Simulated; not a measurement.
Base system: SnTe in the rock salt structure (space group Fm-3m, No. 225; a = 6.409 Å). Axes: x, y, z lie along the cube axes.

Level of theory: PBE (plane waves to 420 eV, PAW, scalar-relativistic without spin-orbit coupling), earlier PAW set.

For the base:

The band gap is 0.05 eV and the pressure is 0.0 GPa.

Now apply this change: tensile biaxial strain of 3.64 % in the plane normal to [110], as in epitaxy on a mismatched substrate; the out-of-plane cell vector and the atoms relax.

Task: How does this affect the band gap?

Result: The band gap goes from 0.05 eV to zero.

Task: How does this affect the pressure?

Result: The pressure (mean of the normal stresses, compression positive) goes from zero to -1.7 GPa.

Task: What does the calculation give for the energy relative to the base after the change?

Result: The energy grows by 21 meV/atom.

A biaxial case was relaxed in a doubled cell and then solved in the primitive one. Spin-orbit coupling, missing from the scalar runs, can matter with Te. Whether these cells are dynamically stable was not tested. All final runs are without spin polarisation. A zero or small gap of SnTe can be the functional's error rather than a property of the material.

The program is an electronic-structure code.
